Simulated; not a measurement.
**Effective masses and thermopower of BeSe under load (space group I-4m2)**

Consider the following.

```yaml
crystal:
  lattice:
    - [0.00000, 2.56838, 2.62870]
    - [2.56838, 0.00000, 2.62870]
    - [2.56838, 2.56838, 0.00000]
  atoms:
    - { symbol: Be, position: [0.00000, 0.00000, 0.00000] }
    - { symbol: Se, position: [0.25000, 0.25000, 0.25000] }
```

All values below come from r2SCAN with spin-orbit coupling, rigid bands (plane waves, PAW). Condition of this run: uniaxial stress zz = -2 GPa (compression positive) (the target of the relaxation). Cell: cell and atoms relaxed with r2SCAN, then loaded as said.

| Quantity | Result |
|---|---|
| band gap | 2.90 eV |
| electron conductivity mass (300 K, dilute) | 0.42 (x), 0.42 (y), 0.28 (z) mₑ |
| hole conductivity mass (300 K, dilute) | 0.55 (x), 0.55 (y), 0.65 (z) mₑ |
| effective density of states N_c (300 K) | 1.3e19 cm⁻³ |
| effective density of states N_v (300 K) | 1.0e19 cm⁻³ |
| density-of-states mass, electrons | 0.64 mₑ |
| density-of-states mass, holes | 0.54 mₑ |
| Seebeck coefficient, n-type 1e19 cm⁻³, 300 K | -242 μV/K |
| best n-type power factor at 300 K for τ = 10 fs (best axis; densities from 1e16 to 1e21 cm⁻³ tried, whether or not they can be reached) | 7.4 μW/(cm·K²) at 3e19 cm⁻³ |
| Seebeck coefficient, p-type 1e19 cm⁻³, 300 K | 260 μV/K |
| best p-type power factor at 300 K for τ = 10 fs (best axis; densities from 1e16 to 1e21 cm⁻³ tried, whether or not they can be reached) | 7.7 μW/(cm·K²) at 3e20 cm⁻³ |

Rigid bands; masses and Seebeck coefficients take one relaxation time τ for all states and one kind of carrier; polarons and phonon drag are left out.
